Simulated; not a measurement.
**By hand: formation energy of PbS (zinc blende, F-43m) from the elements**

We look at the formation energy of PbS (zinc blende, F-43m) from the elements. Reaction: S (Fddd) + Pb (fcc) → PbS (zinc blende). A negative value means that the right-hand side lies lower. The value is per atom of the solid.

PbS (zinc blende, F-43m), 2 atoms in the cell; this is a hypothetical structure built by hand: PbS is found as rock salt (galena), which isn't computed here. Conventional cell: a = 6.622 Å, b = 6.622 Å, c = 6.622 Å, α = 90.00°, β = 90.00°, γ = 90.00°.

Setting: static, neutral cells (PAW) whose structures rest at the PBE+D3(BJ) level. The program runs with its default PAW set. Other levels take these structures. The lattices are those relaxed with PBE+D3(BJ), so at other levels the solids can be strained. Larger cells are relaxed from a start prepared with the learned potential CHGNet, on a coarser mesh till forces fall under 0.03 eV/Å, which some starts already meet. A dispersion term (D3(BJ), or D4 for r2SCAN) was computed beside these levels and is taken off wherever the name lacks it. The runs are scalar-relativistic, without spin-orbit coupling.

Total energies of the cells in eV, at zero smearing width. They compare only within one column; the weights balance every element.

```json
[
 {"cell": "PbS (zinc blende)", "atoms": "2", "weight": "+32", "PBE": "-12809.20884"},
 {"cell": "S (Fddd)", "atoms": "32", "weight": "−1", "PBE": "-28864.72933"},
 {"cell": "Pb (fcc)", "atoms": "1", "weight": "−32", "PBE": "-11906.40558"}
]
```

PBE: 32 × (-12809.20884) − (-28864.72933) − 32 × (-11906.40558) = -24.975 eV; dividing by 64 atoms gives -0.39 eV/atom.

What follows from the PBE value: A formula unit of PbS has 2 atoms, so in this hypothetical zinc-blende form it forms with -0.3902 × 2 = -0.780 eV, or -75.3 kJ/mol at 96.485 kJ/mol per eV.
